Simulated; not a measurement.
**orthorhombic SnSe: the defect Sn vacancy + 1 H**

All values below come from PBE-D3(BJ), PAW (plane waves to 420 eV). The supercell holds 72 host sites (1×3×3 repeats of a cell of 8 atoms), with a 2×2×2 shifted k-point sampling for the final energies. Sites at the start: the Sn site; 1 H on the vacancy's neighbours. Energies of charged states are corrected for periodic images (point charge plus alignment at distant sites). Dielectric constants: PBE linear response of the host. Host gap at this level: 0.42 eV. Finite-size and sampling errors can reach tenths of an eV here. PBE underestimates the host's gap, which shifts levels and can delocalise carriers. Spin–orbit coupling is left out, which matters for these heavy elements. Each state is the lowest found from its start.

The name describes the start; the neighbours show where the atoms ended.

Charges with a result: +1, 0, −1. Others weren't obtained, and one of them could lie lower, also by skipping a charge.

```tsv
charge	moment (μB)	point group	largest move off a lattice site (Å)	neighbours of the last H atom of the defect at the end (Å)	image correction with alignment (eV)
+1†	not spin-polarised	–	0.14	Se 1.48, Se 3.18, Se 3.19, Se 3.20, Se 3.22, Sn 3.41, Sn 3.42	-0.20
0†	quenched	–	0.14	Se 1.48, Se 3.16, Se 3.18, Se 3.18, Se 3.21, Sn 3.42, Sn 3.43	0.00
−1	not spin-polarised	Cs	0.14	Se 1.48, Se 3.17, Se 3.17, Se 3.17, Se 3.17, Sn 3.43, Sn 3.43	0.23
```

† Not settled in this cell, so no level is given: charge +1: a level filled in part, carriers not clearly localised, level within 0.1 eV of a band edge or past it; charge 0: a level filled in part, carriers not clearly localised, level within 0.1 eV of a band edge or past it.

Point groups are those of the whole cell at tolerances of 0.03 and 0.1 Å ("near" where only the looser one holds); none is given for unsettled states.

Starting moments that weren't kept: charge 0 began with 1 μB and ended with 0.0.

Flagged in the runs: a host whose relaxation on this sampling wasn't shown to rest, a strain field that reaches the edge of the cell.
